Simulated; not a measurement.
Al on the 1x1 (100) surface of monoclinic HfO2 (cut with top plane 2 O), one in a 1x1 cell, started at the site 'bridge O-O (span 5.3 Å)'

Host crystal: monoclinic HfO2, with a band gap (PBE, scalar-relativistic without spin-orbit coupling).

Computed with PBE (plane waves to 420 eV, PAW).

Model: 25-atom slab, 9.3 Å thick at the start under the adsorbate (thin: gaps and levels are the slab's own), 4x4x1 mesh, Fermi-Dirac 0.01 eV, dipole correction, 12 atoms held, the rest relaxed; no symmetry held; spin-polarised, ending with about 0.6 μB a cell, a value that depends on the mesh; orders that need a larger cell were not tried, no spin-orbit, no U, no dispersion correction. The slab with Al is metallic on its mesh. At the end the Al is bonded to 2 O; the nearest Hf is much farther away, at 3.09 Å. In PBE this structure is, or lies within 0.03 eV of, the lowest of the starts that converged.

```json
{
 "adsorption energy against an atom of fcc Al": "0.84 eV",
 "work_function_of_the_top_face": "3.29 eV",
 "change_of_the_step_from_the_bottom_to_the_top_vacuum_level_against_the_clean_slab": "-0.54 eV",
 "energy_released_by_relaxation": "1.52 eV",
 "height of the binding atom over the mean of the host atoms within 0.3 Å of the top one": "66.2 pm",
 "nearest_host_atoms_of_the_binding_atom": "O at 1.86 Å, O at 1.87 Å, Hf at 3.09 Å",
 "largest_move_of_a_host_atom": "0.79 Å",
 "caution": "the clean host was not checked against rearrangement in a larger or rattled cell",
 "note": "in the relaxation the adsorbate left its starting site by 1.1 Å",
 "cost": "about 100 core-minutes (a rough figure)"
}
```

A negative adsorption energy means that the adsorbate is more stable on the surface than in its reference.
